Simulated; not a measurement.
**AgBr in the rock salt structure (space group Fm-3m, No. 225)**

```cif
data_Ag4Br4
_chemical_formula_sum 'Br4 Ag4'
_space_group_name_H-M_alt 'Fm-3m'
_space_group_IT_number 225
_space_group_name_Hall '-F 4 2 3'
_cell_length_a 5.78479
_cell_length_b 5.78479
_cell_length_c 5.78479
_cell_angle_alpha 90.000
_cell_angle_beta 90.000
_cell_angle_gamma 90.000
loop_
_atom_site_label
_atom_site_type_symbol
_atom_site_symmetry_multiplicity
_atom_site_Wyckoff_symbol
_atom_site_fract_x
_atom_site_fract_y
_atom_site_fract_z
_atom_site_occupancy
Br1 Br 4 a 0.00000 0.00000 0.00000 1
Ag1 Ag 4 b 0.50000 0.50000 0.50000 1
```
(The calculation used a cell of 2 atoms; values per cell refer to that cell.)

Method: DFT with r2SCAN, PAW potentials and a 500 eV plane-wave cutoff, without spin-orbit coupling. Γ-centred 10×10×10 mesh, Fermi–Dirac width 0.05 eV.

The volume per atom is 24.20 Å³ and the density comes out as 6.44 g/cm³. The band gap is 1.29 eV, indirect, L → Γ, the electron mass is 0.22 mₑ and the lowest conduction-band minima above the VBM is Γ 1.29 eV; X along ⟨100⟩ 2.24 eV. The total energy is -5198.857 eV/atom (σ→0; compares only within this code and set-up).

Masses are band curvatures over ±0.01 Å⁻¹ around the edge. Stability against distortions was not tested.
